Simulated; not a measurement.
A structure of (PbS)10/(PbSe)10 rock salt (001) superlattice on PbSe off equilibrium:

```
CELL_PARAMETERS angstrom
      4.39734     0.00000     0.00000
      0.00000     4.39734     0.00000
      0.00000     0.00000    60.35940
ATOMIC_POSITIONS crystal
  Pb 0.00000 0.00000 0.00000
  S  0.50000 0.50000 0.00000
  Pb 0.50000 0.50000 0.04852
  S  0.00000 0.00000 0.04852
  Pb 0.00000 0.00000 0.09704
  S  0.50000 0.50000 0.09704
  Pb 0.50000 0.50000 0.14556
  S  0.00000 0.00000 0.14556
  Pb 0.00000 0.00000 0.19408
  S  0.50000 0.50000 0.19408
  Pb 0.50000 0.50000 0.24260
  S  0.00000 0.00000 0.24260
  Pb 0.00000 0.00000 0.29112
  S  0.50000 0.50000 0.29112
  Pb 0.50000 0.50000 0.33964
  S  0.00000 0.00000 0.33964
  Pb 0.00000 0.00000 0.38816
  S  0.50000 0.50000 0.38816
  Pb 0.50000 0.50000 0.43668
  S  0.00000 0.00000 0.43668
  Pb 0.00000 0.00000 0.48668
  Se 0.50000 0.50000 0.48668
  Pb 0.50000 0.50000 0.53816
  Se 0.00000 0.00000 0.53816
  Pb 0.00000 0.00000 0.58964
  Se 0.50000 0.50000 0.58964
  Pb 0.50000 0.50000 0.64112
  Se 0.00000 0.00000 0.64112
  Pb 0.00000 0.00000 0.69260
  Se 0.50000 0.50000 0.69260
  Pb 0.50000 0.50000 0.74408
  Se 0.00000 0.00000 0.74408
  Pb 0.00000 0.00000 0.79556
  Se 0.50000 0.50000 0.79556
  Pb 0.50000 0.50000 0.84704
  Se 0.00000 0.00000 0.84704
  Pb 0.00000 0.00000 0.89852
  Se 0.50000 0.50000 0.89852
  Pb 0.50000 0.50000 0.95000
  Se 0.00000 0.00000 0.95000
```

Level of theory: PBE (plane waves to 420 eV, PAW). Spin–orbit coupling is left out. Its k-point mesh 7×7×1, Fermi–Dirac width 0.01 eV.

What forces act on the atoms (eV/Å, in the order given), and what is the pressure?


```json
[
 {"atom": "Pb1", "Fx": "0.000", "Fy": "0.000", "Fz": "0.103"},
 {"atom": "S2", "Fx": "0.000", "Fy": "0.000", "Fz": "-0.167"},
 {"atom": "Pb3", "Fx": "0.000", "Fy": "0.000", "Fz": "-0.045"},
 {"atom": "S4", "Fx": "0.000", "Fy": "0.000", "Fz": "-0.013"},
 {"atom": "Pb5", "Fx": "0.000", "Fy": "0.000", "Fz": "-0.006"},
 {"atom": "S6", "Fx": "0.000", "Fy": "0.000", "Fz": "0.008"},
 {"atom": "Pb7", "Fx": "0.000", "Fy": "0.000", "Fz": "-0.004"},
 {"atom": "S8", "Fx": "0.000", "Fy": "0.000", "Fz": "-0.001"},
 {"atom": "Pb9", "Fx": "0.000", "Fy": "0.000", "Fz": "0.000"},
 {"atom": "S10", "Fx": "0.000", "Fy": "0.000", "Fz": "0.001"},
 {"atom": "Pb11", "Fx": "0.000", "Fy": "0.000", "Fz": "0.000"},
 {"atom": "S12", "Fx": "0.000", "Fy": "0.000", "Fz": "-0.001"},
 {"atom": "Pb13", "Fx": "0.000", "Fy": "0.000", "Fz": "0.004"},
 {"atom": "S14", "Fx": "0.000", "Fy": "0.000", "Fz": "0.001"},
 {"atom": "Pb15", "Fx": "0.000", "Fy": "0.000", "Fz": "0.006"},
 {"atom": "S16", "Fx": "0.000", "Fy": "0.000", "Fz": "-0.008"},
 {"atom": "Pb17", "Fx": "0.000", "Fy": "0.000", "Fz": "0.045"},
 {"atom": "S18", "Fx": "0.000", "Fy": "0.000", "Fz": "0.013"},
 {"atom": "Pb19", "Fx": "0.000", "Fy": "0.000", "Fz": "-0.103"},
 {"atom": "S20", "Fx": "0.000", "Fy": "0.000", "Fz": "0.167"},
 {"atom": "Pb21", "Fx": "0.000", "Fy": "0.000", "Fz": "-0.081"},
 {"atom": "Se22", "Fx": "0.000", "Fy": "0.000", "Fz": "0.187"},
 {"atom": "Pb23", "Fx": "0.000", "Fy": "0.000", "Fz": "0.032"},
 {"atom": "Se24", "Fx": "0.000", "Fy": "0.000", "Fz": "0.006"},
 {"atom": "Pb25", "Fx": "0.000", "Fy": "0.000", "Fz": "0.005"},
 {"atom": "Se26", "Fx": "0.000", "Fy": "0.000", "Fz": "-0.005"},
 {"atom": "Pb27", "Fx": "0.000", "Fy": "0.000", "Fz": "0.003"},
 {"atom": "Se28", "Fx": "0.000", "Fy": "0.000", "Fz": "0.000"},
 {"atom": "Pb29", "Fx": "0.000", "Fy": "0.000", "Fz": "0.000"},
 {"atom": "Se30", "Fx": "0.000", "Fy": "0.000", "Fz": "0.000"},
 {"atom": "Pb31", "Fx": "0.000", "Fy": "0.000", "Fz": "0.000"},
 {"atom": "Se32", "Fx": "0.000", "Fy": "0.000", "Fz": "0.000"},
 {"atom": "Pb33", "Fx": "0.000", "Fy": "0.000", "Fz": "-0.003"},
 {"atom": "Se34", "Fx": "0.000", "Fy": "0.000", "Fz": "0.000"},
 {"atom": "Pb35", "Fx": "0.000", "Fy": "0.000", "Fz": "-0.005"},
 {"atom": "Se36", "Fx": "0.000", "Fy": "0.000", "Fz": "0.005"},
 {"atom": "Pb37", "Fx": "0.000", "Fy": "0.000", "Fz": "-0.032"},
 {"atom": "Se38", "Fx": "0.000", "Fy": "0.000", "Fz": "-0.006"},
 {"atom": "Pb39", "Fx": "0.000", "Fy": "0.000", "Fz": "0.081"},
 {"atom": "Se40", "Fx": "0.000", "Fy": "0.000", "Fz": "-0.187"}
]
```

Pressure: -0.78 GPa.
